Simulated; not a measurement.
## Worked example: self-consistent single point of PdPt3 (I4/mmm, 4 atoms in the cell) in the unnamed code

Computed with LDA (PW92), default PAW files made with PBE (plane waves; the unnamed code).

Input as run:

Unnamed-code input:
```yaml
# PdPt3
crystal:
  lattice:
    - [-1.97785100, 1.97785100, 3.92748200]
    - [1.97785100, -1.97785100, 3.92748200]
    - [1.97785100, 1.97785100, -3.92748200]
  atoms:
    - { symbol: Pd, position: [0.00000000, 0.00000000, 0.00000000] }
    - { symbol: Pt, position: [0.75000000, 0.25000000, 0.50000000], spin: 1.0 }
    - { symbol: Pt, position: [0.25000000, 0.75000000, 0.50000000], spin: 1.0 }
    - { symbol: Pt, position: [0.50000000, 0.50000000, 0.00000000], spin: 1.0 }
basis:
  ecutwfc: 30.9 Ry
kpoints:
  mp_grid: { grid: [8, 8, 8] }
hamiltonian:
  xc: lda
  pseudopotentials: { kind: paw }
magnetization:
  spin_polarized: true
scf:
  occupations: { method: fermi_dirac, width: 0.0073 Ry }
output:
  forces: true
  eigenvalues: true
  stress: true
```

Output, abridged:

```
WARN dft: RAYON_NUM_THREADS=1 ignored (pool sized by the plan → 1); use --threads N
Pseudopotentials: kind: paw
Pseudopotential: Pd, paw, valence charge 18
Pseudopotential: Pt, paw, valence charge 18
Crystal: 4 atoms, lattice volume = 61.456 Å³
Basis set: ecut = 420.4159175005146 eV, 1217 PW (Γ)
Bands: 45, of which v1, the nominal top of the filled ones, is band 36 counted from 1 (35 counted from 0)
Symmetry: 16 space group operations
Space group: I4/mmm (ITA 139), of the structure as read, at distance tolerance 3.9e-5 Å
Magnetic group: BNS 139.531 (UNI 1191), of the structure as read, at distance tolerance 3.9e-5 Å
k-points: 59 of 512
PAW frozen core: Pd, regenerated for the run's functional, and the local potential with it
PAW frozen core: Pt, regenerated for the run's functional, and the local potential with it
Initial density: superposition of atomic densities (chi_scale 0.1, normalization cell)
Starting moments: Σ|m| = 3 μB on 3 of 4 sites
Initial wavefunctions: pseudopotential atomic-orbital guess
Eigensolver: davidson
Functional: x = slater, c = lda
SCF iter   1: F=—  HF=-43584.606191 eV  |F-HF|=—  |Δ(HF+E_count)|=         —  Δρ=1.04e-1 (↑1.04e-1 ↓1.04e-1)  dr2=3.43e1  dr2_m=9.05e-1  M=0.179 μB ∫|m|=0.179 μB  β_m=0.30  ethr=3.10e-3  ⟨swp⟩=5.8  Hψ=17888  notcnv=0  defer=32
Mixer restart at iter 1: flushing history
all-band conjugate gradients solve this SCF's bands
preconditioner: auto → Kerker (q_TF=auto, 2.801 Å⁻¹)
spin=Collinear: Kerker preconditioning applied to the charge; magnetization (m = ρ↑ − ρ↓) channel mixes plain (no charge-response kernel on spin).
SCF iter   2: F=—  HF=-43580.006711 eV  |F-HF|=—  |Δ(HF+E_count)|=    4.60e0  Δρ=5.07e-2 (↑5.07e-2 ↓2.89e-2)  dr2=2.30e0  dr2_m=3.88e-1  M=0.266 μB ∫|m|=0.266 μB  β_m=0.34  ethr=3.10e-3  ⟨swp⟩=2.9  Hψ=10178  notcnv=0  defer=190
SCF iter   3: F=—  HF=-43579.721159 eV  |F-HF|=—  |Δ(HF+E_count)|=   2.86e-1  Δρ=3.36e-2 (↑3.36e-2 ↓1.75e-2)  dr2=8.64e-1  dr2_m=1.57e-1  M=0.203 μB ∫|m|=0.203 μB  β_m=0.65  ethr=3.10e-3  ⟨swp⟩=2.0  Hψ=6757  notcnv=0  defer=196
SCF iter   4: F=—  HF=-43579.642365 eV  |F-HF|=—  |Δ(HF+E_count)|=   7.88e-2  Δρ=3.78e-3 (↑3.78e-3 ↓3.66e-3)  dr2=1.83e-2  dr2_m=9.09e-4  M=0.035 μB ∫|m|=0.037 μB  β_m=0.82  ethr=1.20e-3  ⟨swp⟩=2.0  Hψ=8624  notcnv=0  defer=207
SCF iter   5: F=—  HF=-43579.637070 eV  |F-HF|=—  |Δ(HF+E_count)|=   5.30e-3  Δρ=9.74e-4 (↑8.19e-4 ↓9.74e-4)  dr2=9.98e-4  dr2_m=3.59e-5  M=0.011 μB ∫|m|=0.012 μB  β_m=0.81  ethr=2.54e-5  ⟨swp⟩=2.4  Hψ=9812  notcnv=0  defer=207
SCF iter   6: F=—  HF=-43579.637199 eV  |F-HF|=—  |Δ(HF+E_count)|=   1.29e-4  Δρ=3.80e-4 (↑3.80e-4 ↓3.10e-4)  dr2=4.35e-4  dr2_m=6.96e-6  M=0.005 μB ∫|m|=0.006 μB  β_m=0.91  ethr=1.39e-6  ⟨swp⟩=2.0  Hψ=7933  notcnv=0  defer=207
SCF iter   7: F=—  HF=-43579.637232 eV  |F-HF|=—  |Δ(HF+E_count)|=   3.30e-5  Δρ=1.50e-4 (↑1.50e-4 ↓1.39e-4)  dr2=5.82e-5  dr2_m=1.93e-6  M=0.002 μB ∫|m|=0.003 μB  β_m=0.95  ethr=6.05e-7  ⟨swp⟩=1.0  Hψ=5310  notcnv=0  defer=207
SCF iter   8: F=—  HF=-43579.637237 eV  |F-HF|=—  |Δ(HF+E_count)|=   4.06e-6  Δρ=3.93e-5 (↑3.93e-5 ↓3.65e-5)  dr2=3.64e-6  dr2_m=1.67e-7  M=0.001 μB ∫|m|=0.001 μB  β_m=0.97  ethr=8.08e-8  ⟨swp⟩=1.1  Hψ=5336  notcnv=0  defer=207
SCF iter   9: F=—  HF=-43579.637236 eV  |F-HF|=—  |Δ(HF+E_count)|=   1.02e-7  Δρ=5.83e-6 (↑5.83e-6 ↓5.55e-6)  dr2=3.70e-8  dr2_m=3.88e-9  M=0.000 μB ∫|m|=0.000 μB  β_m=0.99  ethr=5.05e-9  ⟨swp⟩=1.4  Hψ=5483  notcnv=0  defer=207
SCF iter  10: F=—  HF=-43579.637236 eV  |F-HF|=—  |Δ(HF+E_count)|=   9.27e-9  Δρ=1.06e-6 (↑8.48e-7 ↓1.06e-6)  dr2=1.65e-9  dr2_m=1.68e-10  M=0.000 μB ∫|m|=0.000 μB  β_m=0.99  ethr=5.13e-11  ⟨swp⟩=2.3  Hψ=8283  notcnv=0  defer=207
SCF iter  11: F=-43579.637236 eV  HF=-43579.637236 eV  |F-HF|=4.80e-10  |Δ(HF+E_count)|=  4.95e-10  Δρ=4.98e-7 (↑4.98e-7 ↓3.89e-7)  dr2=5.79e-10  dr2_m=6.04e-12  M=0.000 μB ∫|m|=0.000 μB  ethr=2.30e-12  ⟨swp⟩=6.8  Hψ=17987  notcnv=0
SCF 1 converged in 11 iterations: F = -43579.637236 eV  dr2 = 5.79e-10
WARN: the starting moments were not kept: the SCF closed with an absolute magnetisation of 9.1e-6 μB, where they sum to 3 μB in size (3 sites) …
SCF converged after 11 iterations
Magnetization: 0.0000 μB (36.0000 up, 36.0000 down)
Absolute magnetization: 0.0000 μB (∫|ρ↑−ρ↓|, with the PAW one-centre terms)
Spin contamination: 0.0000 ħ² per cell (⟨S²⟩ above its minimum at these occupations)
Per-site moments (μB) at R_I (Å): [(2.4980290540978562e-6, 1.1496970196251772), (1.92738605820717e-6, 1.1496970196251772), (1.927386058631269e-6, 1.1496970196251772), (2.491462935170989e-6, 1.1496970196251772)]
Free energy (F): -43579.637236 eV
Harris-Foulkes:  -43579.637236 eV  (|F-HF|=4.80e-10)
Internal energy: -43579.408927 eV  (E = F + TS)
E sigma→0 (E₀):  -43579.523082 eV
Entropy (-TS):   -0.228310 eV (-57.077 meV/atom)
Fermi energy:    21.434739 eV
--- Per-component energies (eV) ---
  E_band       = -592.295892
  E_kinetic    = 2424.119565
  E_local      = -6284.482573  (includes V_loc(G=0)·N_el)
  E_nonlocal   = 843.446429
  E_hartree    = 2378.994689
  E_xc         = -947.578039
  E_vxc        = -1117.896995  (∫ρ·V_xc dr)
  E_paw        = -31155.074529  (= ΣΔE_a)
  E_vpaw       = -1215.473126  (= ΣTr[D̂ρ^β])
  E_aug_tail   = 0.000742  (compensation charges beyond the density's cutoff)
  E_ewald      = -10840.907553
  E_core_change = 2.072342  (= ΣΔE_core)
  E_smearing   = -0.228310  (= −TS)
  E_closure    = 0.000000  (closes the sum)
  Σ components = -43579.637236   (vs F -43579.637236, Δ=0.00e0)
--- Forces (eV/Å), atoms counted from 1 ---
  atom   1  Pd     0.00000000     0.00000000    -0.00000000
   [... zero for the other atoms too ...]
  max |Σ_I F_I| component: 6.07e-18 eV/Å
--- Stress (GPa, compression-positive) ---
      -12.957452       0.000000      -0.000000
        0.000000     -12.957452       0.000000
       -0.000000       0.000000     -12.646122
  P = ⅓ Tr σ = -12.8537 GPa (-128.537 kbar)
  The stress holds the Pulay correction. Without it, at fixed plane waves, as pw.x and ABINIT print it: P = -12.8952 GPa
--- Band table (eV; the first three rows and the last of 118) ---
  k-point 0 ↑: bands = ["-77.0115", "-76.9830", "-76.9795", "-62.7775", "-31.2747", "-31.2067", "-31.2067", "-31.1082", "-31.1082", "-31.0672", "-30.9756", "-30.9710", "-30.9710", "-28.5632", "-28.5574", "-28.5574", "12.0585", "15.0129", "15.3809", [...]
  k-point 1 ↑: bands = ["-77.0095", "-76.9844", "-76.9801", "-62.7775", "-31.2800", "-31.1973", "-31.1745", "-31.1358", "-31.1132", "-31.0455", "-30.9982", "-30.9797", "-30.9662", "-28.5635", "-28.5602", "-28.5569", "12.4517", "15.2590", "15.6456", [...]
  k-point 2 ↑: bands = ["-77.0042", "-76.9878", "-76.9819", "-62.7775", "-31.2962", "-31.1757", "-31.1666", "-31.1434", "-31.0961", "-31.0480", "-31.0173", "-30.9942", "-30.9574", "-28.5643", "-28.5634", "-28.5557", "13.5182", "15.7577", "15.9423", [...]
  k-point 58 ↓: bands = ["-77.0024", "-76.9886", "-76.9830", "-62.7776", "-31.2565", "-31.2565", "-31.1395", "-31.1097", "-31.0641", "-31.0271", "-31.0271", "-31.0025", "-31.0025", "-28.5711", "-28.5562", "-28.5562", "14.3468", "14.7978", "15.0659", [...]
```

The run converged in 11 iterations.

The starting cell comes from a database of computed structures (which also holds hypothetical and non-ambient phases and stackings), without a prior relaxation at this level. Its lattice was rescaled by up to half a per cent. Spin-orbit coupling is off. The starting moments vanished: the run ended non-magnetic. The program warned that a starting moment was not kept. With a pressure of about -13 GPa the cell is away from its equilibrium volume at this level. The unnamed code's pressure includes its estimate of the finite-basis (Pulay) stress.
